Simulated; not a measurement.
Pair distribution function (In-Sb) of InSb (zinc blende), cell In32Sb32, with the crystal as the starting point, aimed at 7 GPa, above the pressure where another phase becomes the stable one in the real material [in the run: whether it stayed crystalline is unclear; mean temperature 326 K (target 300 K); density 6.25 g/cm³, volume -8 % from the start crystal's; mean pressure 5.0 GPa against a target of 7; Γ point only, which a denser mesh shifts by -0.3 GPa in pressure and 0.09 eV/Å in forces], from MD at 326 K. The numbers are results of PBE (plane waves, PAW), not measurements. Volume per atom 31.41 Å³, mean pressure 5.0 GPa.

(r (Å), g(r)): (1.82, 0.00); (1.86, 0.00); (1.90, 0.00); (1.94, 0.00); (1.98, 0.00); (2.02, 0.00); (2.06, 0.00); (2.10, 0.00); (2.14, 0.00); (2.18, 0.00); (2.22, 0.00); (2.26, 0.00); (2.30, 0.00); (2.34, 0.00); (2.38, 0.00); (2.42, 0.00); (2.46, 0.00); (2.50, 0.00); (2.54, 0.00); (2.58, 0.03); (2.62, 0.21); (2.66, 1.11); (2.70, 3.84); (2.74, 8.29); (2.78, 12.3); (2.82, 12.6); (2.86, 10.3); (2.90, 6.77); (2.94, 3.84); (2.98, 1.84); (3.02, 0.83); (3.06, 0.45); (3.10, 0.14); (3.14, 0.07); (3.18, 0.04); (3.22, 0.02); (3.26, 0.01); (3.30, 0.00); (3.34, 0.00); (3.38, 0.00); (3.42, 0.00); (3.46, 0.02); (3.50, 0.02); (3.54, 0.02); (3.58, 0.05); (3.62, 0.05); (3.66, 0.05); (3.70, 0.06); (3.74, 0.09); (3.78, 0.12); (3.82, 0.15); (3.86, 0.16); (3.90, 0.15); (3.94, 0.22); (3.98, 0.25); (4.02, 0.28); (4.06, 0.34); (4.10, 0.34); (4.14, 0.40); (4.18, 0.44); (4.22, 0.46); (4.26, 0.53); (4.30, 0.59); (4.34, 0.58); (4.38, 0.66); (4.42, 0.65); (4.46, 0.73); (4.50, 0.67); (4.54, 0.80); (4.58, 0.85); (4.62, 0.87); (4.66, 0.90); (4.70, 1.02); (4.74, 1.04); (4.78, 1.07); (4.82, 1.19); (4.86, 1.29); (4.90, 1.42); (4.94, 1.44); (4.98, 1.49); (5.02, 1.50); (5.06, 1.46); (5.10, 1.48); (5.14, 1.46); (5.18, 1.46); (5.22, 1.49); (5.26, 1.39); (5.30, 1.42); (5.34, 1.42); (5.38, 1.39)

**Question.** State where the first shell ends and the number of neighbours in it.

**Answer.** g is nil from 3.3 to 3.4 Å, so any cut there serves; 4.0 Sb round each In and 4.0 In round each Sb in the shell, from n = 4πρ∫r²g(r)dr, with ρ the number density of the neighbouring element alone, half that of all atoms.
